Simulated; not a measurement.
A stack in vacuum: Hf-slab (√3×√3) on WS2 (√3×√3), started at antiparallel, shifted by (2/3,1/3) (WS2 trigonal-prismatic (1H); layers strained to one cell); the local minimum reached from a spacing of 2.9 Å, and another start can end elsewhere.

Method: PBE+D3(BJ) (plane waves to 420 eV, PAW). Scalar-relativistic, without spin–orbit coupling; with elements this heavy it can move edges by tenths of an eV. Its k-point mesh 9×9×1, Fermi–Dirac width 0.05 eV. A dipole correction is on.

Task: Predict its spacing, binding and band alignment.

Result: 
```
Item                                                                                                                                                                      Result
----------------------------------------------------------------------------------  --------------------------------------------------------------------------------------------
gap between facing atomic planes                                                                                                                                          1.79 Å
step of the vacuum level across the stack (top less bottom)                                                                                                             -0.02 eV
in-plane strain of Hf-slab against the same thin slab relaxed alone                                                                                                       +0.3 %
interaction energy of the frozen layers                                                                                                                            -168.7 meV/Å²
interaction energy without the D3 term at this geometry                                                                                                             -94.2 meV/Å²
work functions of the lower and upper faces                                                                                                                     4.39 and 4.37 eV
estimate of the barrier from a rigid shift of the sheet's edges                     withheld, since binding this strong or this close can mix the sheet's bands with the metal's
work function of the free Hf-slab face                                                                                                                                   4.43 eV
electron barrier by the Schottky–Mott rule, from the layers frozen as in the stack                                                                                       0.56 eV
```
